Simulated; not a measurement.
Run on ZnCu₂SnS₄ (I-4, 8 atoms in the cell): dielectric-response calculation.

Level of theory: LDA (PW92), default PAW files made with PBE (plane waves).

```yaml
crystal:
  lattice:
    - [-2.69162, 2.69162, 5.38415]
    - [2.69162, -2.69162, 5.38415]
    - [2.69162, 2.69162, -5.38415]
  atoms:
    - { symbol: Zn, position: [0.75000, 0.25000, 0.50000] }
    - { symbol: Cu, position: [0.00000, 0.00000, 0.00000] }
    - { symbol: Cu, position: [0.25000, 0.75000, 0.50000] }
    - { symbol: Sn, position: [0.50000, 0.50000, 0.00000] }
    - { symbol: S, position: [0.36432, 0.37124, 0.47758] }
    - { symbol: S, position: [0.62876, 0.10634, 0.99308] }
    - { symbol: S, position: [0.89366, 0.88674, 0.52242] }
    - { symbol: S, position: [0.11326, 0.63568, 0.00692] }
```

Reference input (self-consistent single point, DFT, LDA (PW92), plane waves, default PAW files made with PBE): basis.ecutwfc = 420 eV; kpoints.mp_grid.grid = 6 6 6; hamiltonian.xc = lda; hamiltonian.pseudopotentials = {kind: paw} (the program's default PAW files); scf.occupations.method = gaussian; scf.occupations.width = 0.2 eV. This run's input differs from it in these lines:

Input:
```diff
@@ -17,3 +17,3 @@
 kpoints:
-  mp_grid: { grid: [6, 6, 6] }
+  mp_grid: { grid: [5, 5, 5] }
 hamiltonian:
@@ -22,7 +22,4 @@
 scf:
-  occupations: { method: gaussian, width: 0.2 }
-output:
-  forces: true
-  eigenvalues: true
-  stress: true
+  occupations: { method: fixed }
+dielectric: {}
```

Output, abridged:

```
SCF iter   1: F=—  HF=-25719.212541 eV  |F-HF|=—  |Δ(HF+E_count)|=         —  Δρ=1.11e-2  dr2=1.17e-1  ethr=1.77e-3  ⟨swp⟩=5.0  Hψ=11629  notcnv=0  defer=422
all-band conjugate gradients solve this SCF's bands
preconditioner: auto → Resta (q_TF=auto, 2.480 Å⁻¹)
SCF iter   2: F=—  HF=-25719.204341 eV  |F-HF|=—  |Δ(HF+E_count)|=   8.20e-3  Δρ=8.90e-3  dr2=9.53e-2  ethr=1.33e-4  ⟨swp⟩=2.0  Hψ=6754  notcnv=0  defer=428
   [... lines left out ...]
SCF iter  11: F=—  HF=-25719.180616 eV  |F-HF|=—  |Δ(HF+E_count)|=   5.21e-9  Δρ=6.19e-6  dr2=3.88e-8  ethr=2.98e-11  ⟨swp⟩=2.0  Hψ=5880  notcnv=0  defer=231
SCF iter  12: F=—  HF=-25719.180616 eV  |F-HF|=—  |Δ(HF+E_count)|=   5.70e-9  Δρ=2.51e-6  dr2=6.64e-9  ethr=2.98e-11  ⟨swp⟩=2.0  Hψ=3738  notcnv=0  defer=231
SCF iter  13: F=—  HF=-25719.180616 eV  |F-HF|=—  |Δ(HF+E_count)|=  8.37e-10  Δρ=7.12e-7  dr2=5.39e-10  ethr=7.55e-12  ⟨swp⟩=2.0  Hψ=3736  notcnv=0  defer=231
SCF iter  14: F=-25719.180616 eV  HF=-25719.180616 eV  |F-HF|=1.46e-11  |Δ(HF+E_count)|=  8.00e-11  Δρ=9.65e-8  dr2=1.19e-11  ethr=1.00e-12  ⟨swp⟩=9.9  Hψ=13517  notcnv=0
SCF 1 converged in 14 iterations: F = -25719.180616 eV  dr2 = 1.19e-11
DFPT response loops at Γ: preconditioner auto → Resta (q_TF=auto, 2.480 Å⁻¹)  ε∞=21.1 (no band partly filled) …
── the response to a field inside a basis, on 12×12×14 k-points: an SCF that follows is theirs, and a resumed run solves both again ──
── the response to a field inside a basis, on 10×10×12 k-points: an SCF that follows is theirs, and a resumed run solves both again ──
── the response to a field inside a basis, on 8×8×10 k-points: an SCF that follows is theirs, and a resumed run solves both again ──
   [... lines left out ...]
Crystal: 8 atoms, lattice volume = 156.029 Å³
WARN: field response: inside a basis, on 6×6×6 points, memory doesn't hold the 12×12×14 that were asked …
Free energy (F): -25719.180616 eV
Fermi energy:    8.123950 eV
   [... lines left out ...]
    site 7:
        -1.67659    0.46605    0.14739
         0.11361   -2.06823   -0.92410
        -0.10815   -0.73745   -1.76252
  Z* charge neutrality: 9.884e-1 e pre-enforcement
  solved inside a basis spanned on kpoints, on 6×6×6 k-points transformed towards the longest dipole, which do not settle them …
```

The run took 22 iterations over two self-consistent cycles, both converged. The dielectric response isn't converged with the k-point mesh.

Summary of the result:
* **Free energy E − TS (on the zero of these files)**: -25719.1806 eV
* **Top of the valence band (on the code's own zero)**: 8.12 eV
* **Gap on the k-point mesh**: 0.13 eV
* **ε∞ from 6×6×6 k-points, not converged: the program estimates an error of about 4.9 (xx, yy, zz)**: 12.8, 12.8, 13.2
* **Born charges from the same 6×6×6 k-points, not converged: the program estimates an error of about 1.4 e, more than the whole charge of Cu (mean of the diagonal, e)**: Zn 2.14, Cu 1.09, Cu 0.96, Sn 3.16, S -1.84, S -1.84, S -1.84, S -1.84

The starting cell comes from a database of computed structures (which also holds hypothetical and non-ambient phases and stackings), without a prior relaxation at this level. Its lattice was rescaled by up to half a per cent. Spin polarisation is off.

Cost on one core of a shared machine: roughly 30 min.
